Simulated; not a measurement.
**Mg2Si, response to strain**

The reference is Mg2Si (space group Fm-3m, No. 225; a = 6.364 Å). Axes: x, y, z lie along the cube axes.

Strains are applied to the cell and any free atomic positions relax; under biaxial strain the out-of-plane vector relaxes too.

Level of theory: PBE, no SOC, earlier PAW set.

Candidates:
(a) tensor shear ε_xy = +0.32 %
(b) isotropic strain +5.93 %
(c) isotropic strain +3.99 %
(d) uniaxial strain ε_zz = +1.50 %
(e) biaxial strain −2.74 %, plane normal [111], relaxed out of plane

Notes on the quantities. energy relative to the base: free energy F.

Order them by energy relative to the base, highest first.

(b) isotropic strain +5.93 % (+96 meV/atom), (c) isotropic strain +3.99 % (+46 meV/atom), (e) biaxial strain −2.74 %, plane normal [111], relaxed out of plane (+14 meV/atom), (d) uniaxial strain ε_zz = +1.50 % (+1.7 meV/atom), (a) tensor shear ε_xy = +0.32 % (+0.1 meV/atom)

Stability against distortions was not tested. The final runs are not spin-polarised.
